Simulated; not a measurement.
The slab is beta-cristobalite SiO2(100) with geminal silanols, 2x2 cell, lowest Si atoms H-capped and held; cell 10.3 x 10.3 Å; in-plane lattice constant set by hand; about 5 Å thick over the host's atoms, 20 atoms held. Method: PBE-D3(BJ) (plane waves to 420 eV, PAW). Sampling: 1x1x1 k points. The slab states were run without spin polarisation. No Hubbard U. Slab thickness, cell and mesh are as stated and are not converged limits. No zero-point or entropy terms are included. Each state was relaxed from one prepared geometry.

End state of this step: H2O attacks the fragment of NbCl5 (twice exchanged) and HCl forms. Atoms near the product:

```
atom    x (Å)  y (Å)   z (Å)
------  -----  -----  ------
H(43)   8.174  5.602   6.505
O(48)   6.580  5.076   6.659
H(49)   6.479  5.121   7.645
O(50)   4.029  5.825   6.740
Nb(a0)  2.645  5.578   7.936
Cl(a2)  1.372  7.545   8.466
Cl(a4)  6.407  5.392   9.738
Cl(a5)  2.731  3.446   8.759
O(c0)   3.660  6.233   9.528
H(c1)   5.092  5.806   9.718
H(c2)   3.407  6.997  10.069
```

Q: What energy does it take to move HCl into the gas, one a cell, with the surface relaxed behind it, and what are its closest contacts before it leaves?

A: 0.49 eV. Its closest contacts to the rest of the cell: H(c1)...O(c0) 1.51 Å, H(c1)...H(c2) 2.09 Å, Cl(a4)...H(49) 2.11 Å.

Here NbCl5 is the monomer. The cristobalite slab is an idealised model of a hydroxylated silica surface, not a relaxed bulk phase.
